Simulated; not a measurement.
Al_Hf+V_O in monoclinic HfO2 (start: the Hf site; O(1,3-fold) 2.15 Å away; 96-site cell, 2×2×2 shifted sampling). All values below come from PBE, PAW (plane waves to 420 eV). Total energies of the localised charge states, counted from that of charge +1, and their image corrections (point charge with alignment); the host's valence-band maximum lies at 13.691 eV on the cells' energy zero and its gap is 4.04 eV.

```csv
charge,moment (μB),E − E(first) (eV),correction (eV)
+1,not spin-polarised,0.000,-0.297
0,1.0,16.656,0.000
```

**Question.** Derive the transition levels above the valence-band maximum and say which of them are thermodynamic.

**Answer.** A level is the Fermi energy at which two charges have equal formation energy: ε(q/q′) = [E(q′) + corr(q′) − E(q) − corr(q)] / (q − q′) − E_VBM.
ε(+1/0) = [(16.656 + 0.000) − (0.000 + -0.297)] / 1 − 13.691 = 3.26 eV
Thermodynamic levels at least 0.1 eV inside the gap: (+1/0) at 3.26 eV. They hold to tenths of an eV in this cell. Only the charges listed were compared. The geometries come from one start. Flagged in the runs: a host whose relaxation on this sampling wasn't shown to rest, a strain field that reaches the edge of the cell.
